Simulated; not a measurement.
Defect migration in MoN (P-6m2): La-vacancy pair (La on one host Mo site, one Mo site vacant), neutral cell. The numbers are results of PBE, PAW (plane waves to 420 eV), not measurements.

Cell of 54 host sites held at the relaxed PBE lattice; a 2×2×2 k-point mesh shifted by half a step along c; Fermi-Dirac width 0.10 eV, spin-restricted; finite-size errors left in. No zero-point or tunnelling terms. Spin-orbit coupling is left out. The host's phase is taken as given; its stability against other phases was not computed. Forms of the defect that were not tried may lie lower.

Barriers: single points on a 4×4×4 k-point mesh shifted by half a step along c at the bands' geometries (they differ from the bands' own by up to 0.10 eV, and are uncertain by about as much).

The step: La and the vacancy change places (La-vacancy distance between ideal sites 2.85 Å throughout); the atom moves 2.19 Å along (0.00, 0.00, 0.77) of the unit cell; the moving atom starts with neighbours 3 N at 2.28, 3 N at 2.52 Å and ends with 3 N at 2.28, 3 N at 2.52 Å.

Question: Give the migration barrier of this step at the level PBE, PAW.

Answer: 0.93 eV, the same both ways. At the saddle the moving atom has neighbours 3 N at 2.15 Å. The saddle point's order was not checked, and it lies on a symmetry element of the cell, where a band can be held.
